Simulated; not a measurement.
Start of a relaxation of Ga(P,As) alloy cell Ga4As3P (zinc blende start), prepared with a machine-learned potential:

```xyz
32
Lattice="-5.6812 5.6814 5.6818 5.6815 -5.6819 5.6827 5.6827 5.6835 -5.6824" Properties=species:S:1:pos:R:3 pbc="T T T"
Ga     5.6793     2.8323    -2.8476
Ga     5.6901    -0.1165     0.0020
Ga     5.6839    -2.7297     2.8361
Ga     2.7887     5.6308    -2.7849
Ga    -0.0045     0.0121     0.0087
Ga     2.7662     2.9028    -0.0666
Ga     2.9668     0.0086     2.8247
Ga     5.6273     2.7810     2.8918
Ga     2.8381    -2.8545     5.6971
Ga    -0.0044     5.6981    -0.1102
Ga     0.0592     2.8943     2.8930
Ga     2.7714     5.6326     2.9043
Ga     0.0002     0.0065     5.6916
Ga     2.8470     2.8189     5.5670
Ga    -2.8402     5.6935     2.8305
Ga    -2.7743     2.8971     5.7664
As     1.4434    -1.4048     4.2458
As     7.0769     1.3835     1.4311
P      1.3807     4.2822    -1.4339
As    -1.4237     1.4326     4.2633
As     1.4458     1.4290     1.4346
As     4.2380     4.2501     1.4321
P      4.2567     1.4025     4.2463
As    -4.2589     4.2455     4.2708
As    -1.3935     4.2725     1.4083
As     1.4202     7.0878     1.4039
P      1.4260     4.2396     4.2866
As     4.2641    -4.2497     4.2379
As     1.4228     1.4584     7.0915
As     4.2376     4.2493    -4.2767
As     4.2642     1.4089    -1.3957
P      4.3013    -1.4003     1.4359
```

Calculation: PBE (plane waves to 420 eV, PAW). Spin–orbit coupling is left out. Its k-point mesh 3×3×3, Fermi–Dirac width 0.01 eV.

Held fixed: nothing of the cell; free forces relaxed under 0.03 eV/Å.

**Question.** What does it relax into, and how much energy is released?

**Answer.** The energy falls by 0.072 eV, and the end has space group P1.

```xyz
32
Lattice="-5.6821 5.6824 5.6823 5.6829 -5.6827 5.6834 5.6840 5.6846 -5.6827" Properties=species:S:1:pos:R:3 pbc="T T T"
Ga     5.6832     2.8356    -2.8477
Ga     5.6861    -0.0771     0.0039
Ga     5.6838    -2.7669     2.8345
Ga     2.8046     5.6515    -2.8047
Ga    -0.0016     0.0108     0.0120
Ga     2.7936     2.8815    -0.0425
Ga     2.9281     0.0088     2.8278
Ga     5.6438     2.7955     2.8735
Ga     2.8393    -2.8514     5.6983
Ga     0.0003     5.6966    -0.0777
Ga     0.0416     2.8745     2.8753
Ga     2.7964     5.6490     2.8803
Ga     0.0002     0.0031     5.6947
Ga     2.8466     2.8274     5.6017
Ga    -2.8440     5.6900     2.8315
Ga    -2.7950     2.8783     5.7421
As     1.4444    -1.4080     4.2495
As     7.0832     1.3904     1.4302
P      1.3968     4.2759    -1.4329
As    -1.4220     1.4320     4.2723
As     1.4430     1.4317     1.4316
As     4.2400     4.2519     1.4313
P      4.2634     1.4097     4.2493
As    -4.2612     4.2486     4.2740
As    -1.3956     4.2744     1.4097
As     1.4225     7.0923     1.4093
P      1.4227     4.2491     4.2744
As     4.2623    -4.2516     4.2490
As     1.4222     1.4542     7.0939
As     4.2385     4.2512    -4.2733
As     4.2630     1.4111    -1.4063
P      4.2868    -1.4084     1.4320
```
